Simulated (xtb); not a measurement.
xtb 6.7.1, GFN2-xTB: Hf(NEtMe)2(OSiH3)2 (CC[N](C)[Hf]([O][SiH3])([O][SiH3])[N](C)CC), 35 atoms. The geometry is a generated start, not checked to be a minimum at this level.

```json
{
 "method": "GFN2-xTB",
 "--acc": "1 (default)",
 "--etemp (K)": "300 (default)",
 "detailed input (--input)": "none: ANC optimiser, Lindh (1995) Hessian, microcycle=20, maxdispl=1.0, hlow=0.01 (default)",
 "basis_functions": "92",
 "valence_electrons": "80"
}
```

Charge 0 and multiplicity 1 are set for this test and not shown to be the ground state.

The structure is relaxed from this start with --opt LEVEL for the levels crude, sloppy, loose, lax, normal, tight, vtight, extreme, once each. Up to the end of the extreme run atoms move by at most 1.7 Å along an axis.

### Question
What is the loosest level that ends within 5 meV of the extreme run, and how many cycles does it take?

### Answer
tight: 109 cycles against 122, ending 0.13 meV above.

| level | cycles | energy above the extreme run (meV) | gradient norm (eV/Å) |
|---|---|---|---|
| crude | 1 | 95 | 0.15 |
| sloppy | 1 | 95 | 0.15 |
| loose | 1 | 95 | 0.15 |
| lax | 36 | 39 | 0.086 |
| normal | 68 | 9.7 | 0.0095 |
| tight | 109 | 0.13 | 0.0088 |
| vtight | 115 | 0.027 | 0.0080 |
| extreme | 122 | — | 0.0011 |
